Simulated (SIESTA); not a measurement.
**A short convergence ladder for TiSe₂ (P-3m1, 3 atoms in the cell)**

```yaml
crystal:
  lattice:
    - [1.76469, -3.05653, 0.00000]
    - [1.76469, 3.05653, 0.00000]
    - [0.00000, 0.00000, 5.99197]
  atoms:
    - { symbol: Ti, position: [0.00000, 0.00000, 0.00000] }
    - { symbol: Se, position: [0.33333, 0.66667, 0.25500] }
    - { symbol: Se, position: [0.66667, 0.33333, 0.74500] }
```

Base method: GGA PBE, numerical atomic orbitals DZP, PseudoDojo PBE standard norm-conserving potentials (rewritten from UPF to PSML) in SIESTA.

Base settings: XC.functional = GGA; XC.authors = PBE; potentials = PseudoDojo PBE standard; PAO.BasisSize = DZP; PAO.EnergyShift = 0.01 Ry; MeshCutoff = 350 Ry; kgrid.MonkhorstPack = 5 5 3; OccupationFunction = FD; ElectronicTemperature = 0.1 eV; MaxSCFIterations = 150.

Core times come from one kind of shared machine, to one figure; runs under 30 s give none.

**The force threshold of a relaxation**

On TiSe₂ (P3m1, 3 atoms in the cell): one atom moved by 0.15 angstrom.

In this ladder: MD.TypeOfRun = CG; MD.Steps = 40.

The mesh stays at the base's, so the ladder's end is converged at best in this setting alone.

Only quantities that move along the ladder and can be compared are tabulated.

| MD.MaxForceTol | free energy less the last step's (meV/atom) | largest force left (eV/Å) | relaxation steps | core time / last (rough) |
|---|---|---|---|---|
| 0.2 eV/Ang | 0.34 | 0.1298 | 4 | 0.3 |
| 0.1 eV/Ang | 0.00 | 0.0067 | 6 | 0.5 |
| 0.05 eV/Ang | 0.00 | 0.0067 | 6 | 0.4 |
| 0.03 eV/Ang | 0.00 | 0.0067 | 6 | 0.6 |
| 0.02 eV/Ang | 0.00 | 0.0067 | 6 | 0.6 |
| 0.01 eV/Ang | 0.00 | 0.0067 | 6 | 0.4 |
| 0.005 eV/Ang | 0.00 | 0.0030 | 9 | 0.7 |
| 0.002 eV/Ang | 0.00 | 0.0011 | 10 | 0.6 |
| 0.001 eV/Ang | 0.00 | 0.0009 | 22 | 1 |

Coarsest MD.MaxForceTol that holds the free energy within 0.1 meV/atom of the last step, with all finer ones: 0.1 eV/Ang; the step before is off by 0.34 meV/atom.

Coarsest MD.MaxForceTol that holds the largest force left within 0.02 eV/Å of the last step, with all finer ones: 0.1 eV/Ang; the step before is off by 0.13 eV/Å.

On the base run: the starting cell has typed, rounded lattice constants, without a prior relaxation at this level. Its lattice was rescaled by up to half a per cent. Spin polarisation is off, so a magnetic state, if there is one, cannot be reached. Values carry the incompleteness of an atom-centred basis. In the base run, with a pressure of about 3 GPa the cell is away from its equilibrium volume at this level. Without a gap this mesh is coarse (it stands for a supercell whose shortest vector is 18 Å).
